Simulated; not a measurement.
Structure of liquid or glassy (it is in mid-quench) B$_{40}$C$_{8}$H$_{24}$ (periodic cell): The frame is taken from the quench, at a set temperature of 2320 K (mean kinetic temperature of the ramp that ends there 2692 K), run with the CHGNet potential and a short-range wall. The volume is set by the preparation, not predicted. It is a model cell: composition and starting density were chosen by hand, and all elements were melted together. Levels lie close to the Fermi energy in this frame, and no moments were tried. The stretch lasted under a few ps.

```
B5CH3
1.0
    8.58588     0.00000     0.00000
    0.00000     8.58588     0.00000
    0.00000     0.00000     8.58588
B C H
40 8 24
Direct
  0.54564   0.53668   0.12318
  0.31643   0.44705   0.35484
  0.89350   0.10625   0.40475
  0.61078   0.99196   0.50245
  0.14763   0.54633   0.33617
  0.65129   0.40039   0.03682
  0.00170   0.13517   0.06867
  0.32028   0.01248   0.61632
  0.00951   0.27774   0.92098
  0.95877   0.41475   0.57331
  0.25947   0.09343   0.09879
  0.89119   0.88886   0.43593
  0.09787   0.42538   0.71366
  0.26205   0.66333   0.43060
  0.27994   0.74706   0.05543
  0.09453   0.13986   0.24504
  0.15814   0.31167   0.53878
  0.28506   0.51314   0.17266
  0.35743   0.68634   0.59152
  0.47784   0.76326   0.09556
  0.45084   0.60069   0.74756
  0.18360   0.29478   0.12242
  0.69447   0.87811   0.64828
  0.32655   0.90317   0.19490
  0.15896   0.78968   0.70699
  0.67155   0.72369   0.10224
  0.21845   0.82144   0.91422
  0.91890   0.25071   0.25557
  0.29297   0.68930   0.75701
  0.86712   0.24544   0.59937
  0.74636   0.33263   0.23432
  0.67172   0.03913   0.33209
  0.73406   0.15818   0.53501
  0.21802   0.97068   0.43234
  0.19988   0.80164   0.29595
  0.63253   0.62225   0.96117
  0.25687   0.51246   0.70362
  0.11182   0.35095   0.32371
  0.84891   0.33316   0.08127
  0.58098   0.01402   0.71448
  0.61488   0.20703   0.00100
  0.76556   0.80200   0.51182
  0.04268   0.96614   0.49798
  0.93430   0.33088   0.77066
  0.14132   0.15576   0.96097
  0.64615   0.55827   0.78556
  0.38233   0.62360   0.10497
  0.16093   0.95296   0.64402
  0.41077   0.39055   0.45478
  0.10306   0.88776   0.94783
  0.72999   0.97138   0.24512
  0.36142   0.98691   0.47373
  0.79219   0.66275   0.16420
  0.79168   0.85368   0.73621
  0.49754   0.23893   0.97656
  0.70248   0.82225   0.99512
  0.67142   0.43508   0.82668
  0.78526   0.28648   0.49164
  0.24886   0.20857   0.60159
  0.41774   0.45439   0.76670
  0.25885   0.95624   0.06734
  0.01762   0.75325   0.63954
  0.54907   0.15561   0.76573
  0.75555   0.67246   0.49273
  0.90946   0.46366   0.05462
  0.24285   0.16440   0.86904
  0.74264   0.59045   0.70229
  0.68476   0.44835   0.27351
  0.90664   0.53735   0.52738
  0.56577   0.12421   0.27887
  0.70916   0.20822   0.91842
  0.93451   0.84882   0.30588
```

Level of theory: PBE, scalar-relativistic without spin-orbit coupling (plane waves to 420 eV, PAW). Sampling: one k-point at (1/4, 1/4, 1/4); Fermi-Dirac width 0.1 eV; no spin polarisation. One k-point is coarse where levels lie close to the Fermi energy, as here: forces can move by some tenths of an eV/Å on a denser mesh.

What static pressure (without the ions' kinetic part) does the frame have on this sampling and cutoff?

2.05 GPa

Predict the force on each atom.


```tsv
atom	Fx	Fy	Fz
B1	-1.85	2.43	-1.30
B2	0.57	-0.70	2.29
B3	0.23	0.00	1.17
B4	-0.13	-0.68	2.16
B5	0.28	1.16	-0.92
B6	0.05	-3.56	2.01
B7	-1.01	0.84	0.73
B8	1.17	0.62	-0.56
B9	-1.97	0.52	0.04
B10	1.18	-0.74	0.83
B11	-1.87	2.73	2.92
B12	3.77	0.24	-1.42
B13	-1.24	-1.83	-0.13
B14	0.17	0.19	-0.19
B15	0.23	0.82	3.09
B16	0.22	1.27	0.88
B17	-0.37	1.54	-0.88
B18	-3.23	-5.57	1.44
B19	-0.41	-1.04	-1.86
B20	0.83	1.44	2.46
B21	2.15	-2.22	-1.11
B22	2.39	-0.64	-0.20
B23	-0.73	0.22	1.34
B24	0.64	1.04	-0.94
B25	-4.15	1.36	-1.70
B26	1.69	2.05	1.05
B27	-2.64	-0.88	-4.61
B28	1.52	-0.56	1.45
B29	0.12	1.45	5.83
B30	2.80	0.86	2.51
B31	-1.09	-0.41	-0.19
B32	-2.66	3.28	2.26
B33	-2.31	-4.81	-1.21
B34	-2.43	-1.25	-1.40
B35	0.66	-1.02	0.91
B36	0.70	-2.21	-4.35
B37	3.71	-0.79	1.28
B38	-0.57	-0.26	0.71
B39	2.78	1.18	-2.62
B40	-2.21	2.48	-2.25
C41	0.59	3.91	1.22
C42	-1.53	-0.94	-0.12
C43	1.51	0.96	1.14
C44	1.81	0.49	-3.34
C45	3.95	1.46	-1.67
C46	-0.83	0.80	1.14
C47	4.09	-3.68	-1.25
C48	-1.99	1.17	-2.33
H49	-0.62	0.61	-1.32
H50	-0.67	0.21	-0.53
H51	1.61	-2.08	-2.84
H52	0.74	0.89	-0.87
H53	-1.00	1.13	0.23
H54	1.17	0.13	1.67
H55	-1.57	-0.93	-0.40
H56	0.41	-0.57	0.63
H57	-0.58	0.30	-1.56
H58	-1.73	2.82	-0.60
H59	-0.44	0.56	-0.51
H60	-1.53	-0.68	-0.66
H61	-0.17	-0.60	-0.93
H62	1.81	-0.78	1.66
H63	0.68	-2.37	-0.22
H64	-0.57	1.14	-0.39
H65	0.62	-0.70	0.31
H66	-2.30	-0.39	0.31
H67	-1.00	0.07	0.90
H68	-0.14	0.14	1.47
H69	0.13	-0.37	-0.01
H70	0.62	0.29	0.10
H71	0.14	-1.31	-0.61
H72	-0.23	-0.21	-0.14
```
(forces in eV/Å)
